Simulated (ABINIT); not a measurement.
Worked example: self-consistent single point of ZrSiS (P4/nmm, 6 atoms in the cell) in ABINIT.

Method of the run: LDA (PW92), norm-conserving pseudopotentials (PseudoDojo nc-sr-04 LDA standard) (plane waves; ABINIT).

```xyz
6
Lattice="3.5543 0.0000 0.0000 0.0000 3.5543 0.0000 0.0000 0.0000 8.1176" Properties=species:S:1:pos:R:3 pbc="T T T"
Zr     0.0000     1.7771     5.9326
Zr     1.7771     0.0000     2.1850
Si     0.0000     0.0000     0.0000
Si     1.7771     1.7771     0.0000
S      1.7771     0.0000     5.0535
S      0.0000     1.7771     3.0641
```

Reference input (self-consistent single point, DFT, PBEsol, plane waves, norm-conserving pseudopotentials (PseudoDojo nc-sr-04 PBEsol standard)): pseudos = [Zr.upf, Si.upf, S.upf]; ecut = 33 Ha; occopt = 3; tsmear = 0.1 eV; ngkpt = 6 6 3; nshiftk = 1; shiftk = 0 0 0; potentials = PseudoDojo nc-sr-04 PBEsol standard; nband = 29; kptopt = 1; nstep = 80; tolvrs = 1e-10. This run's input differs from it in these lines:

```diff
@@ -1,2 +1,2 @@
-# ZrSiS, PseudoDojo nc-sr-04 PBEsol standard
+# ZrSiS, PseudoDojo nc-sr-04 LDA standard
 pp_dirpath "./"
@@ -20,3 +20,3 @@
       Angstrom
-ecut 33
+ecut 35
 occopt 3
```

Its files differ too (potentials: PseudoDojo nc-sr-04 PBEsol standard → PseudoDojo nc-sr-04 LDA standard).

Log, with long lists cut:

```
--- !BeginCycle
solver: {iscf: 7, nstep: 80, nline: 4, wfoptalg: 0, }
tolerances: {tolvrs: 1.00E-10, }
...

     iter   Etot(hartree)      deltaE(h)  residm     vres2
 ETOT  1  -132.10078089131    -1.321E+02 7.338E-02 2.063E+03
 ETOT  2  -132.22352479795    -1.227E-01 2.128E-02 5.939E+02
 ETOT  3  -132.30752278065    -8.400E-02 2.527E-02 8.905E-01
 ETOT  4  -132.30774400756    -2.212E-04 7.417E-03 1.852E+00
 ETOT  5  -132.30781092650    -6.692E-05 3.443E-03 5.921E-02
   [... 3 lines left out ...]
 ETOT  9  -132.30781680285    -3.631E-10 4.557E-04 2.578E-08
 ETOT 10  -132.30781680286    -1.009E-11 5.124E-04 5.475E-09
 ETOT 11  -132.30781680287    -5.059E-12 3.039E-04 2.936E-10
 ETOT 12  -132.30781680287    -4.832E-13 3.275E-04 3.227E-12
 At SCF step   12       vres2   =  3.23E-12 < tolvrs=  1.00E-10 =>converged.

 Cartesian components of stress tensor (hartree/bohr^3)
  sigma(1 1)=  2.24269047E-04  sigma(3 2)=  0.00000000E+00
  sigma(2 2)=  2.24269047E-04  sigma(3 1)=  0.00000000E+00
  sigma(3 3)=  2.15828304E-04  sigma(2 1)=  0.00000000E+00

 ----iterations are completed or convergence reached----

 reduced coordinates (array xred) for    6 atoms
       0.000000000000      0.500000000000      0.730830000000
       0.500000000000      0.000000000000      0.269170000000
       0.000000000000      0.000000000000      0.000000000000
       0.500000000000      0.500000000000      0.000000000000
       0.500000000000      0.000000000000      0.622540000000
       0.000000000000      0.500000000000      0.377460000000
 cartesian forces (eV/Angstrom) at end:
   [... lines left out ...]
 Fermi (or HOMO) energy (eV) =   9.67550   Average Vxc (eV)= -11.50813
   [... lines left out ...]
total_energy        : -1.32307816802866E+02
total_energy_eV     : -3.60027879070135E+03
band_energy         : -9.53334241724648E+00
...

-Cartesian components of stress tensor (GPa)         [Pressure= -6.5154E+00 GPa]
- sigma(1 1)=  6.59822205E+00  sigma(3 2)=  0.00000000E+00
- sigma(2 2)=  6.59822205E+00  sigma(3 1)=  0.00000000E+00
- sigma(3 3)=  6.34988685E+00  sigma(2 1)=  0.00000000E+00

 Calculation completed.
```

The run converged in 12 iterations. Against the reference run the pressure goes from -3.90 to -6.52 GPa and the largest force goes from 0.055 to 0.044 eV/Å.

The starting cell comes from a database of computed structures (which also holds hypothetical and non-ambient phases and stackings), without a prior relaxation at this level. With a pressure of about -7 GPa the cell is away from its equilibrium volume at this level.

Cost on one core of a shared machine: roughly 3 min.
